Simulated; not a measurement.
Base system: NbN in the rock salt structure (space group Fm-3m, No. 225; a = 4.412 Å; relaxed with 0.1 eV smearing). Axes: x, y, z lie along the cube axes.

All numbers come from r2SCAN (PAW; 500 eV plane waves; without spin-orbit coupling), earlier PAW set.

A first run, uniaxial strain ε_yy = +1.13 %, gives secant values C11 ≈ 640 GPa and C12 ≈ 140 GPa from its stress. A second run applies biaxial strain −2.39 %, plane normal [001], relaxed out of plane.

Q: What does linear elasticity predict for −ε⊥/ε∥ in the second run, and what does the run give?

A: Linear elasticity: 2 C12/C11 = 0.44. The run gives 0.45; any difference comes from nonlinear terms at these strains and numerical noise.

Whether these cells are dynamically stable was not tested. All final runs are without spin polarisation.
